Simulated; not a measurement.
Consider NaOH (space group P2_1/m, No. 11; a = 3.405 Å, b = 3.371 Å, c = 5.698 Å, α = 90.00°, β = 107.23°, γ = 90.00°; layered, stacked along the Cartesian z axis).

Levels (PAW): PBEsol (420 eV, scalar-relativistic without spin-orbit coupling); HSE06 (420 eV, no SOC).

Its gap is 2.99 eV with PBEsol and 4.83 eV with HSE06.

One thing is altered: a hydrostatic pressure of 7.5 GPa.

With PBEsol the gap becomes 4.01 eV.

Question: If the HSE06 correction stayed the same, what would the HSE06 gap be, and what does the HSE06 run give?

Answer: A rigid correction of +1.84 eV gives 5.85 eV. The HSE06 run gives 5.96 eV, so the correction itself changes by +0.11 eV.

Single points use the geometry relaxed with PBEsol. Load acts through the strain it causes; cell and atoms are relaxed under it. Whether these cells are dynamically stable was not tested. Competing high-pressure phases were not computed. No dispersion term is included in the PBEsol runs.
